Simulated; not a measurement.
**How far PBE and r2SCAN part for ZnCu2SnS4, S → Cl**

The parent structure is ZnCu$_{2}$SnS$_{4}$ (space group I-4, No. 82; a = 5.4683 Å, c = 10.9348 Å).

(Cell as relaxed with PBE.)

Levels (PAW): PBE (420 eV, spin-orbit coupling left out); r2SCAN (500 eV, no spin-orbit coupling).

Each level relaxes its own structure.

```json
[
 {"base": "volume per atom", "PBE": "20.44 Å³", "r2SCAN": "19.83 Å³"},
 {"base": "lattice parameter a", "PBE": "5.468 Å", "r2SCAN": "5.414 Å"},
 {"base": "band gap", "PBE": "zero", "r2SCAN": "0.47 eV"}
]
```

It is then changed as follows: every S is replaced by Cl, then cell and atoms are relaxed.

```tsv
quantity	PBE	r2SCAN
lattice parameter a	6.481 Å	[?]
band gap	0.76 eV	[?]
c/a ratio	1.612	[?]
gap character	indirect, M → P	[?]
smallest direct gap	0.92 eV	[?]
```

Predict the r2SCAN column.


- lattice parameter a, r2SCAN: 6.527 Å
- band gap, r2SCAN: 0.61 eV
- c/a ratio, r2SCAN: 1.495
- gap character, r2SCAN: indirect, M → P
- smallest direct gap, r2SCAN: 0.89 eV

PBE's lattice parameter a lies 0.046 Å below r2SCAN's (0.7 %); PBE's band gap lies 0.15 eV above r2SCAN's; PBE's c/a ratio lies 0.117 above r2SCAN's; PBE's smallest direct gap lies 0.03 eV above r2SCAN's; the two agree on the gap character. The two levels end in clearly different cell shapes (a soft spacing or a collapse), which may drive these differences. Neither level is exact; r2SCAN is the comparison here, not a measurement.

Stability against distortions was not tested. As relaxed here, ZnCu2SnCl4 is a hypothetical phase, not in the database extracts checked. No Hubbard U is applied. All final runs are without spin polarisation. ZnCu2SnCl4 changed shape or symmetry markedly on relaxing and may have left the parent's structure type. Gaps under 0.05 eV, about the width of the smearing, are given as zero. A zero or small gap of ZnCu2SnS4 can be the functional's error rather than a property of the material.
